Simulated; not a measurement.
Response to strain in Cd

The parent structure is Cd in the hcp (Mg type) structure (space group P6_3/mmc, No. 194; relaxed with 0.1 eV smearing).

```
Cd
1.0
    3.02943     0.00000     0.00000
   -1.51472     2.62357     0.00000
    0.00000     0.00000     5.75892
Cd
2
Cartesian
  1.51472   0.87452   4.31919
  0.00000   1.74904   1.43973
```

Cartesian axes are those of the cell as printed.

Strains are applied to the cell and any free atomic positions relax.

Computed with PBE, scalar-relativistic without spin-orbit coupling.

Notes on the quantities. energy relative to the base: free energy F.

| uniaxial strain ε_zz (%) | energy relative to the base (meV/atom) |
|---|---|
| -3 | 2.7 |
| -2.5 | 1.9 |
| -2 | 1.2 |
| -1.5 | ? |
| -1 | 0.3 |
| -0.5 | 0.1 |
| 0 | 0.0 |

**Question.** Fit ΔE = Aε² + Bε³ (ε in %) to the rows shown and predict the withheld row.

**Answer.** Least squares on the printed values gives A = 0.308 and B = 0.0025 meV/atom (largest residual 0.0 meV/atom); this predicts 0.7 meV/atom, and the run gives 0.6 meV/atom, in agreement.

Stability against distortions was not tested.
